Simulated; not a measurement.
Take LaN in the rock salt structure (space group Fm-3m, No. 225; a model cell; relaxed with 0.1 eV smearing) as the base.

```
CELL_PARAMETERS angstrom
      0.00000     2.62476     2.62476
      2.62476     0.00000     2.62476
      2.62476     2.62476     0.00000
ATOMIC_POSITIONS crystal
  La 0.50000 0.50000 0.50000
  N  0.00000 0.00000 0.00000
```

Computed with Kohn–Sham DFT with the PBEsol functional, run with PAW and 420 eV plane waves, no spin-orbit coupling.

Before the change:

```
Item       Result
--------  -------
Pressure  0.0 GPa
```

Modification: an isotropic linear strain of +0.44 %; the atoms relax in the strained cell.

Task: What happens to the energy relative to the base?

Result: The energy goes up by 1.3 meV/atom.

Task: What happens to the pressure?

Result: The pressure goes from zero to -1.7 GPa.

No phonon test of stability was made. The base started in P3_121 and relaxed to Fm-3m at this level. All final runs are without spin polarisation.
